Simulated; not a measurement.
System: NaSrH3 (model structure, started from the KMgH3 type, Pm-3m, No. 221, 5 atoms in the cell). Method: dielectric-dependent PBEsol hybrid (plane waves, PAW).

Run with plane-wave cutoff 460 eV, 6×6×6 k mesh, Fermi–Dirac smearing 0.01 eV, exact-exchange fraction 0.281 as found, scalar-relativistic PAW data made under PBE.

Cell (relaxed with PBEsol):

NaSrH₃ is modelled in the cubic space group Pm-3m (No. 221), the cubic perovskite structure, Pearson symbol cP5. Lattice parameters: a = b = c = 4.6408 Å, α = β = γ = 90.00°. Na on 1a is surrounded by no neighbour by this rule. Sr on 1b is surrounded by 6 H at 2.320 Å (octahedral). H on 3c is surrounded by 2 Sr at 2.320 Å (linear). (Neighbours: up to the widest gap in distance over summed covalent radii, below 1.35, at either atom; cation-cation and far metal-metal contacts left out.)

### Question
Give the computed band gap, smallest direct gap on the k points sampled and Γ–Γ gap.

### Answer

band gap: 3.75 eV (on the SCF k mesh)
smallest direct gap on the k points sampled: 4.11 eV
Γ–Γ gap: 8.72 eV

Note: the relaxation could raise the start's symmetry but not lower it, so the cell can be a saddle point.

Spin–orbit coupling is not included.

Computed values are for the static lattice.

A model structure was made by putting elements into a prototype or built by hand; it is no filed structure, need not be a known phase, and can be a saddle point held by its symmetry.
